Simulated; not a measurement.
## CsPbBr$_{3}$ under load (space group P4/mmm): band-edge transport data

Data:

```xyz
5
Lattice="5.8580 0.0000 0.0000 0.0000 5.8580 0.0000 0.0000 0.0000 6.0049" Properties=species:S:1:pos:R:3 pbc="T T T"
Cs     0.0000     0.0000     0.0000
Pb     2.9290     2.9290     3.0025
Br     2.9290     2.9290     0.0000
Br     0.0000     2.9290     3.0025
Br     2.9290     0.0000     3.0025
```

Calculation: PBEsol with spin-orbit coupling, rigid bands (plane waves, PAW). Condition of this run: uniaxial stress zz = -1 GPa (compression positive) (the target of the relaxation). Cell: cell and atoms relaxed with PBEsol, then loaded as said. This is the untilted perovskite cell, held by symmetry; at room temperature the real crystal is orthorhombic, with tilted octahedra.

```yaml
band_gap: 0.28 eV
electron conductivity mass (300 K, dilute): 0.095 (x), 0.095 (y), 0.099 (z) mₑ
hole conductivity mass (300 K, dilute): 0.089 (x), 0.089 (y), 0.109 (z) mₑ
effective density of states N_c (300 K): 6.0e17 cm⁻³
effective density of states N_v (300 K): 5.9e17 cm⁻³
density_of_states_mass_electrons: 0.083 mₑ
density_of_states_mass_holes: 0.082 mₑ
Seebeck coefficient, n-type 1e19 cm⁻³, 300 K: -69 μV/K
Seebeck coefficient, p-type 1e19 cm⁻³, 300 K: 68 μV/K
best p-type power factor at 300 K for τ = 10 fs (best axis; densities from 1e16 to 1e21 cm⁻³ tried, whether or not they can be reached): 3.9 μW/(cm·K²) at 3e20 cm⁻³
```

Rigid bands; masses and Seebeck coefficients take one relaxation time τ for all states and one kind of carrier; polarons and phonon drag are left out.
